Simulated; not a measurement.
Seebeck coefficient (μV/K, mean over directions) of p-type AlN (P6_3mc) against carrier density, the program with PBEsol, rigid bands. Computed gap 4.10 eV; densities at which minority carriers matter at this gap, or further valleys turn the trend, are left out. Conductivity mass 1.01 mₑ (harmonic mean over directions), N_v = 5.8e19 cm⁻³ at 300 K.

```tsv
hole density	300 K	500 K
1e16 cm⁻³	968	1050
1e17 cm⁻³	769	851
1e18 cm⁻³	571	653
3e18 cm⁻³	476	558
1e19 cm⁻³	(withheld)	(withheld)
3e19 cm⁻³	282	362
1e20 cm⁻³	188	264
3e20 cm⁻³	116	185
1e21 cm⁻³	72	(withheld)
```

Question: Fill in the missing entries.

Answer: 
- 1e19 cm⁻³, 300 K: 374
- 1e19 cm⁻³, 500 K: 455
- 1e21 cm⁻³, 500 K: 127

Rigid bands with a gap fixed in temperature, one relaxation time for all states, no polarons or phonon drag, and whether or not such doping can be reached. Spin-orbit coupling is left out; where it splits the top of the valence band, N_v and the p-type Seebeck coefficient come out somewhat high without it.
